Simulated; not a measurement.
An unnamed-code run: WSi2 with a change (x(Os) = 0.5, 12 atoms, Pnma); the unnamed code, PBE, PAW, cutoff 420 eV, no SOC.

Input:

Unnamed-code input:
```yaml
crystal:
  lattice:
    - [8.3100979301, 0, 0]
    - [0, 2.7908968935, 0]
    - [0, 0, 7.4295669344]
  atoms:
    - { symbol: W, position: [0.9345919073, 0.75, 0.6717249631] }
    - { symbol: W, position: [0.0654080927, 0.25, 0.3282750369] }
    - { symbol: W, position: [0.4345919073, 0.75, 0.8282750369] }
    - { symbol: W, position: [0.5654080927, 0.25, 0.1717249631] }
    - { symbol: Si, position: [0.7845028162, 0.75, 0.3708323613] }
    - { symbol: Os, position: [0.1201051913, 0.25, 0.9281071865] }
    - { symbol: Os, position: [0.3798948087, 0.75, 0.4281071865] }
    - { symbol: Si, position: [0.7154971838, 0.25, 0.8708323613] }
    - { symbol: Os, position: [0.8798948087, 0.75, 0.0718928135] }
    - { symbol: Si, position: [0.2154971838, 0.25, 0.6291676387] }
    - { symbol: Si, position: [0.2845028162, 0.75, 0.1291676387] }
    - { symbol: Os, position: [0.6201051913, 0.25, 0.5718928135] }
basis: { ecutwfc: 420, ecutrho_ratio: 4, xc_grid: 2, fft_grid_basis: typed }
kpoints: { mp_grid: { grid: [6, 17, 7] } }
hamiltonian:
  xc: pbe
  dispersion: none
  pseudopotentials: { kind: paw }
scf: { occupations: { method: fermi_dirac, width: 0.05 }, convergence: { dr2_threshold: 0.0000000012 } }
output: { forces: true, stress: true }
checkpoint: { write: state.ck, write_every: 1000 }
```

Output:

```
WARN dft: RAYON_NUM_THREADS=1 ignored (pool sized by the plan → 1); use --threads N
Pseudopotentials: kind: paw
Pseudopotential: W, paw, valence charge 14
Pseudopotential: Si, paw, valence charge 4
Pseudopotential: Os, paw, valence charge 16
Functional definition: PBE
Crystal: 12 atoms, lattice volume = 172.311 Å³
Basis set: ecut = 420 eV, 3407 PW (Γ), exchange–correlation on 120×40×100 points (8 copies of the dense FFT grid, shifted against one another)
Bands: 80, of which v1, the nominal top of the filled ones, is band 68 counted from 1 (67 counted from 0)
Symmetry: 8 space group operations
Space group: Pnma (ITA 62), of the structure as read, at distance tolerance 5.6e-5 Å
k-points: 144 of 714
Initial density: superposition of atomic densities (neutral atoms: chi_scale 0, normalization atom), corrected by the library's trained network
Initial wavefunctions: pseudopotential atomic-orbital guess
Eigensolver: davidson
Functional: x = pbe(κ = 0.804, μ = 0.2195149727645171), c = pbe(β = 0.06672455060314922)
SCF iter   1: F=—  HF=-89622.064042 eV  |F-HF|=—  |Δ(HF+E_count)|=         —  Δρ=7.90e-3  dr2=1.00e-1  ethr=1.77e-3  ⟨swp⟩=6.3  Hψ=41092  notcnv=0  defer=8
all-band conjugate gradients solve this SCF's bands
preconditioner: auto → Kerker (q_TF=auto, 2.623 Å⁻¹)
SCF iter   2: F=—  HF=-89622.059417 eV  |F-HF|=—  |Δ(HF+E_count)|=   4.62e-3  Δρ=4.34e-3  dr2=2.89e-2  ethr=7.39e-5  ⟨swp⟩=1.5  Hψ=13803  notcnv=0  defer=38
SCF iter   3: F=—  HF=-89622.058282 eV  |F-HF|=—  |Δ(HF+E_count)|=   1.13e-3  Δρ=5.90e-4  dr2=6.50e-4  ethr=2.12e-5  ⟨swp⟩=2.0  Hψ=15329  notcnv=0  defer=38
SCF iter   4: F=—  HF=-89622.058224 eV  |F-HF|=—  |Δ(HF+E_count)|=   5.83e-5  Δρ=1.60e-4  dr2=6.39e-5  ethr=4.78e-7  ⟨swp⟩=2.0  Hψ=16442  notcnv=0  defer=38
SCF iter   5: F=—  HF=-89622.058128 eV  |F-HF|=—  |Δ(HF+E_count)|=   9.60e-5  Δρ=3.62e-5  dr2=1.87e-6  ethr=4.70e-8  ⟨swp⟩=2.0  Hψ=15625  notcnv=0  defer=38
SCF iter   6: F=—  HF=-89622.058131 eV  |F-HF|=—  |Δ(HF+E_count)|=   2.75e-6  Δρ=6.55e-6  dr2=5.93e-8  ethr=1.38e-9  ⟨swp⟩=2.0  Hψ=16505  notcnv=0  defer=60
SCF iter   7: F=—  HF=-89622.058131 eV  |F-HF|=—  |Δ(HF+E_count)|=   1.11e-9  Δρ=1.16e-6  dr2=3.02e-9  ethr=4.36e-11  ⟨swp⟩=2.0  Hψ=17166  notcnv=0  defer=60
SCF iter   8: F=-89622.058131 eV  HF=-89622.058131 eV  |F-HF|=0.00e0  |Δ(HF+E_count)|=  1.89e-10  Δρ=1.77e-7  dr2=4.82e-11  ethr=1.00e-12  ⟨swp⟩=4.0  Hψ=36208  notcnv=0
SCF 1 converged in 8 iterations: F = -89622.058131 eV  dr2 = 4.82e-11
SCF converged after 8 iterations
Free energy (F): -89622.058131 eV
Harris-Foulkes:  -89622.058131 eV  (|F-HF|=0.00e0)
Internal energy: -89621.995274 eV  (E = F + TS)
E sigma→0 (E₀):  -89622.026702 eV
Entropy (-TS):   -0.062857 eV (-5.238 meV/atom)
Fermi energy:    20.223258 eV
--- Per-component energies (eV) ---
  E_band       = -843.015054
  E_kinetic    = 4231.691365
  E_local      = -7873.570328  (includes V_loc(G=0)·N_el)
  E_nonlocal   = 95.894081
  E_hartree    = 3171.889953
  E_xc         = -2363.802641
  E_vxc        = -2289.930100  (∫ρ·V_xc dr)
  E_paw        = -72349.969436  (= ΣΔE_a)
  E_vpaw       = -1350.879429  (= ΣTr[D̂ρ^β])
  E_aug_tail   = -0.000500  (compensation charges beyond the density's cutoff)
  E_ewald      = -14534.127768
  E_smearing   = -0.062857  (= −TS)
  E_closure    = -0.000000  (closes the sum)
  Σ components = -89622.058131   (vs F -89622.058131, Δ=0.00e0)
  [band-id]    e_kinetic+e_local+e_nonlocal+2·e_hartree+e_vxc+e_vpaw+e_augmentation_tail = -843.015004   (vs E_band -843.015054, Δ=5.03e-5)
--- Forces (eV/Å), atoms counted from 1 ---
  atom   1  W     -0.00009854     0.00000000    -0.00026480
  atom   2  W      0.00009854    -0.00000000     0.00026480
  atom   3  W     -0.00009854     0.00000000     0.00026480
  atom   4  W      0.00009854     0.00000000    -0.00026480
  atom   5  Si    -0.00005234    -0.00000000     0.00017973
  atom   6  Os    -0.00002647     0.00000000     0.00002243
  atom   7  Os     0.00002647     0.00000000     0.00002243
  atom   8  Si     0.00005234     0.00000000     0.00017973
  atom   9  Os     0.00002647     0.00000000    -0.00002243
  atom  10  Si     0.00005234    -0.00000000    -0.00017973
  atom  11  Si    -0.00005234    -0.00000000    -0.00017973
  atom  12  Os    -0.00002647     0.00000000    -0.00002243
  max |Σ_I F_I| component: 2.39e-18 eV/Å
--- Stress (GPa, compression-positive) ---
       -0.002124       0.000000       0.000000
        0.000000       0.003960       0.000000
        0.000000       0.000000       0.000027
  P = ⅓ Tr σ = 0.0006 GPa (0.006 kbar)
  The stress holds the Pulay correction. Without it, at fixed plane waves, as pw.x and ABINIT print it: P = -0.0634 GPa
  The stress includes an estimate of the error left by incomplete SCF convergence (largest component 0.0000 GPa).
--- Band table ---
  band table: none
```

Each cell is one ordered arrangement of few atoms, which overstates ordering effects compared with a random alloy. Stability against distortions was not tested. The final runs are not spin-polarised. The cell was made from WSi2 by this change: x(Os) = 0.5, 12 atoms, Pnma. Under x(Os) = 0.5, 12 atoms, Pnma the cell changed shape so far that it is another structure.
